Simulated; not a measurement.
Amorphous Si₄₅C₂₇N₂₄, 96 atoms at 2.62 g/cm³, one PBE-relaxed geometry, zone centre. Methods: PBE, scalar-relativistic without spin-orbit coupling; r2SCAN, scalar-relativistic without spin-orbit coupling; HSE06, scalar-relativistic without spin-orbit coupling. Plane waves to 420 eV (r2SCAN 500 eV); exact exchange is cut at the cell's faces. At PBE the levels at both edges of the gap are localised (band-tail or defect states), and the nearest spread-out levels lie 1.0 eV apart at the zone centre. The higher rungs were started with moments on some atoms, which died out.

A CHGNet melt-quench gave the starting glass, which DFT then relaxed. N atoms were pushed apart under 1.9 Å during the dynamics, to hinder bonds among them. The hot cell started wider than the set density and was brought back towards it in steps. It is the lowest in DFT energy of 8 quenches. It is a model cell: composition and starting density were chosen by hand, and all elements were melted together. No dispersion term was used. A short ab initio anneal came between quench and relaxation. Its density started from a set value of 2.52 and ended at 2.62 g/cm³. The simulated quench (nominally 400 K/ps over its main leg) is rapid and tends to freeze in more defects than a deposited or slowly cooled glass has. A cell of this size samples the disorder only roughly. Volume and shape were free in the relaxation. On a 2×2×2 Γ-centred mesh force components of up to 0.19 eV/Å stay, since the relaxation ran on the zone centre alone.

The relaxation ran on the zone centre alone. At PBE the level gap is 0.38 eV on a 2×2×2 Γ-centred mesh, and the spacing at the zone centre alone 0.35 eV.

Problem. What zone-centre spacing does r2SCAN give, roughly?

Solution. 0.43 eV (+0.08 eV against PBE).

Problem. What zone-centre spacing does HSE06 give, roughly?

Solution. 0.93 eV (+0.58 eV against PBE).

The highest filled and the lowest empty state spread over these numbers of atoms (participation numbers): PBE: 13.9 and 11.8; r2SCAN: 13.2 and 11.3; HSE06: 11.5 and 11.3.
